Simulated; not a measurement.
Defect: Ir vacancy in ZrIr3 (Pm-3m), neutral cell. All values below come from PBE, PAW (plane waves to 420 eV).

Settings: 32 host sites, the relaxed PBE lattice, a 2×2×2 k-point mesh shifted by half a step, smearing 0.10 eV, spin-restricted, no image-charge correction. No zero-point or tunnelling terms. Spin-orbit coupling is left out. Forms of the defect that were not tried may lie lower.

Barriers: single points on a 4×4×4 k-point mesh shifted by half a step at the bands' geometries (they differ from the bands' own by up to 0.24 eV, and are uncertain by about as much).

The step: a nearby Ir atom hops onto the vacant site; the atom moves 2.83 Å along (-0.50, 0.00, 0.50) of the unit cell; the moving atom starts with neighbours Ir at 2.78, 3 Ir at 2.79, 2 Ir at 2.83, Ir at 2.85; 4 Zr at 2.80 Å and ends with Ir at 2.78, 3 Ir at 2.79, 2 Ir at 2.83, Ir at 2.85; 4 Zr at 2.80 Å.

### Question
What is the computed migration barrier of this step (PBE, PAW)?

### Answer
1.93 eV, the same both ways. At the saddle the moving atom has neighbours 2 Ir at 2.48, 2 Ir at 2.76; 2 Zr at 2.75 Å. The program found a first-order saddle point.
